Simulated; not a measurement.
Starting structure for the (221) surface of bcc Na in its 1x1 cell, outermost plane spacing 0.70 Å in the ideal cut.

```
CELL_PARAMETERS angstrom
      5.93970     0.00000     0.00000
      2.96985     8.90955     0.00000
      0.00000     0.00000    26.00000
ATOMIC_POSITIONS crystal
  Na 0.38889 0.22222 0.31154
  Na 0.77778 0.44444 0.33846
  Na 0.16667 0.66667 0.36538
  Na 0.55556 0.88889 0.39231
  Na 0.94444 0.11111 0.41923
  Na 0.33333 0.33333 0.44615
  Na 0.72222 0.55556 0.47308
  Na 0.11111 0.77778 0.50000
  Na 0.50000 0.00000 0.52692
  Na 0.88889 0.22222 0.55385
  Na 0.27778 0.44444 0.58077
  Na 0.66667 0.66667 0.60769
  Na 0.05556 0.88889 0.63462
  Na 0.44444 0.11111 0.66154
  Na 0.83333 0.33333 0.68846
```

The numbers are results of PBE (plane waves to 420 eV, PAW), not measurements.

Set-up: 15 atoms, 9.8 Å thick at the start (thin: gaps and levels are the slab's own); mesh 7x5x1; 0.1 eV smearing; dipole correction on; all atoms relaxed; held to the part of the start's symmetry that mesh and held atoms allow; no spin, no spin-orbit, no U.

Question: Which atoms move most when this structure relaxes, how far, and what energy is gained?

Answer: the energy falls by 0.055 eV. Moves over a fifth of the largest (Å, atoms counted from 1):

```csv
atom,Δx,Δy,Δz
Na1,0.00,0.00,0.31
Na15,0.00,0.00,-0.31
Na5,0.00,-0.06,-0.18
Na11,0.00,0.06,0.18
Na2,0.00,0.10,0.15
Na14,0.00,-0.10,-0.15
Na4,0.00,-0.12,0.06
Na12,0.00,0.12,-0.06
Na6,0.00,0.06,0.11
Na10,0.00,-0.06,-0.11
Na7,0.00,0.00,0.07
Na9,0.00,0.00,-0.07
```

Path of the relaxation:

| step | E − E_final (eV) | largest force component (eV/Å) |
|---|---|---|
| 1 | 0.055 | 0.088 |
| 2 | 0.043 | 0.078 |
| 3 | 0.004 | 0.020 |
| 4 | 0.001 | 0.019 |
| 5 | 0.000 | 0.005 |
